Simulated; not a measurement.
Functionals compared on the (0001) surface of alpha Ga2O3 (a metastable polymorph) in its 1x1 cell (cut with top plane Ga, bottom plane Ga), relaxed from an ideal cut (the real face may reconstruct), outermost plane spacing 0.61 Å in the ideal cut (one of several cuts of this face), with 2 Ga a cell over the bulk's ratio, in the program (plane waves, PAW). The structure was relaxed with PBE; the other rows are single points on it, each with its references at the same level. Cutoff 420 eV (500 eV for r2SCAN).

Model: 27-atom slab, Ga12O15, 12.0 Å thick at the start, 6x6x1 mesh, Fermi-Dirac 0.025 eV, dipole correction, all atoms relaxed; symmetry of the start imposed; no spin (no spin-polarised run to compare, though such a face may carry moments), no spin-orbit, no U. The slab shows no gap over 0.04 eV on its mesh. These notes are the PBE run's. The ionisation potential is counted from the bulk's valence band maximum, lined up with the slab's interior, to the vacuum level; it isn't the work function of this gapless slab.

```
functional  ionisation potential (eV)  rough cost of the single point
----------  -------------------------  ------------------------------
PBE                              7.18                               –
LDA                              7.39  around 80 core-seconds (rough)
PBEsol                              …  around 80 core-seconds (rough)
RPBE                             7.11         roughly 80 core-seconds
r2SCAN                           7.72        roughly 2.7 core-minutes
```

What belongs in the gaps?


- PBEsol, ionisation potential (eV): 7.23

The program is a first-principles code.
